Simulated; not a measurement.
Start from TlSbO$_{3}$ in the cubic perovskite structure (space group Pm-3m, No. 221; a = 4.0502 Å; a hypothetical phase, not in the database extracts checked). Axes: x, y, z lie along the cube axes.

The values are results of Kohn–Sham DFT with the r2SCAN functional, run with PAW and 500 eV plane waves, no SOC, not measurements.

For the base:

- Pressure = 0.0 GPa
- Shortest interatomic distance = 2.025 Å
- Band gap = zero

Perturbation: uniaxial strain ε_xx = +1.08 %, all other strain components held at zero, atoms relaxed at fixed cell.

### Question
Estimate the effect on the energy relative to the base.

### Answer
The energy goes up by 1.3 meV/atom.

### Question
What happens to the pressure?

### Answer
The pressure (mean of the normal stresses, compression positive) goes from zero to -1.6 GPa.

### Question
Estimate the effect on the shortest interatomic distance.

### Answer
The shortest interatomic distance stays 2.025 Å.

### Question
What happens to the band gap?

### Answer
The band gap stays zero.

Without a gap, meshes like the base's 12×12×12 leave anisotropic stresses uncertain by several tenths of a GPa, and small strain energies with them. Whether these cells are dynamically stable was not tested. All final runs are without spin polarisation. Many cubic perovskites are stable only at high temperature; tilts and polar distortions were not tested.
